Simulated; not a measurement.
Worked sum: formation energy of GaCo (CsCl type, Pm-3m) from the elements

This concerns the formation energy of GaCo (CsCl type, Pm-3m) from the elements. Reaction: Ga (Cmce) + Co (hcp) → GaCo (CsCl type). The sign is products less reactants. The value is per atom of the solid.

GaCo (CsCl type, Pm-3m), 2 atoms in the cell; spin state with PBE: no moments. Conventional cell: a = b = c = 2.8826 Å, α = β = γ = 90.00°.

Co (hcp, P6₃/mmc), 2 atoms in the cell; spin state with PBE: parallel moments, net moment 3.2 μB a cell.

The program with PAW potentials; structures come from PBE relaxations, nuclei static, no net charge. The program runs with its PAW set soft_1. A dispersion term (D3(BJ), or D4 for r2SCAN) was computed beside these levels and is taken off wherever the name lacks it. Spin states are those reached from the starting moments, not proven ground states.

Total energies of the cells in eV, at zero smearing width. They compare only within one column; the weights balance every element.

| cell | atoms | weight | PBE |
|---|---|---|---|
| GaCo (CsCl type) | 2 | +4 | -8909.69419 |
| Ga (Cmce) | 4 | −1 | -15132.10261 |
| Co (hcp) | 2 | −2 | -10252.31499 |

PBE: 4 × (-8909.69419) − (-15132.10261) − 2 × (-10252.31499) = -2.044 eV; dividing by 8 atoms gives -0.26 eV/atom.

What follows from the PBE value: A formula unit of GaCo has 2 atoms, so it forms with -0.2555 × 2 = -0.511 eV, or -49.3 kJ/mol at 96.485 kJ/mol per eV.
